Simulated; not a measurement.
SrO (Fm-3m), PBEsol, rigid bands run with an electronic-structure code: N_v = 2.53e20 cm⁻³ at 300 K and a hole conductivity mass of 1.33 mₑ.

**Question.** For 1e16 holes per cm³ at 300 K, place the Fermi level, estimate the Seebeck coefficient of a parabolic band with constant τ, and give mobility and conductivity for τ = 5 fs.

**Answer.** The level lies k_BT ln(N_v/p) = 0.262 eV above the valence-band maximum. S ≈ +(k_B/e)[ln(N_v/p) + 5/2] = 1089 μV/K, against 1126 μV/K from the full bands (mean over directions). μ = eτ/m = 6.61 cm²/(V·s) and σ = peμ = 0.0106 S/cm. τ is assumed, not computed.

Band transport and this doping are assumed; polarons and phonon drag are left out. Spin-orbit coupling is left out; where it splits the top of the valence band, N_v and the p-type Seebeck coefficient come out somewhat high without it.
